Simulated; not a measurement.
Here is the system:

```
CELL_PARAMETERS angstrom
      3.16021     0.00000     0.00000
     -1.58011     2.73682     0.00000
      0.00000     0.00000    12.22815
ATOMIC_POSITIONS crystal
  S  0.66667 0.33333 0.12149
  W  0.00000 0.00000 0.25000
  S  0.66667 0.33333 0.37851
  S  0.33333 0.66667 0.62149
  W  0.00000 0.00000 0.75000
  S  0.33333 0.66667 0.87851
```

No spin polarisation.

The values are results of PBE-D3(BJ), no SOC, earlier PAW set, not measurements. Γ-centred 12×12×3 mesh, Fermi–Dirac width 0.05 eV.

Question: Predict the width of the top valence band and gap character.

Answer: Width of the top valence band: 1.81 eV
Gap character (in this cell's own zone, which can be folded): indirect, Γ → K–Γ (47 % along)

With W present, leaving out spin-orbit coupling can change the band edges. No phonon test of stability was made. The cell was made from WS2 in the 2H-MoS2 type structure (space group P6_3/mmc, No. 194; layered, stacked along the Cartesian z axis) by this change: the layers are restacked (two layers a cell, second turned by 180° and shifted by a/√3 the other way, start P6_3/mmc; a/√3 is a third of the long diagonal of a hexagonal layer's cell, and shifts in brackets are in units of the in-plane vectors) and relaxed.
